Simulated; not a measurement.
Functionals compared on the (111) surface of rock-salt NaCl in its 1x1 cell (cut with top plane Cl, bottom plane Cl), relaxed from an ideal cut (the real face may reconstruct), outermost plane spacing 1.64 Å in the ideal cut (one of several cuts of this face), with 1 Cl a cell over the bulk's ratio, in the program (plane waves, PAW). The structure was relaxed with PBE; the other rows are single points on it, each with its references at the same level. Cutoff 420 eV (500 eV for r2SCAN).

Slab: 9 atoms, Cl5Na4, 13.2 Å thick at the start; k 7x7x1, smearing 0.025 eV, dipole-corrected; all atoms relaxed; start symmetry kept, larger cells not searched; spin-polarised from one start with parallel moments (other orders not tried), ending with about 1.0 μB a cell, a value that depends on the mesh; orders that need a larger cell were not tried, no spin-orbit, no U. The slab shows no gap on its mesh. These notes are the PBE run's. r2SCAN: The program's check for a lower electronic state was not made.

PBE has no single-point cost, since its run was the relaxation.

| functional | work function of the top face (eV) | rough cost of the single point |
|---|---|---|
| PBE | 8.50 | – |
| LDA | 8.69 | about 60 core-seconds (a rough figure) |
| PBEsol | 8.50 | about 40 core-seconds (a rough figure) |
| RPBE | 8.43 | around 50 core-seconds (rough) |
| r2SCAN | 8.79 | about 100 core-seconds (a rough figure) |

The program is a first-principles code.
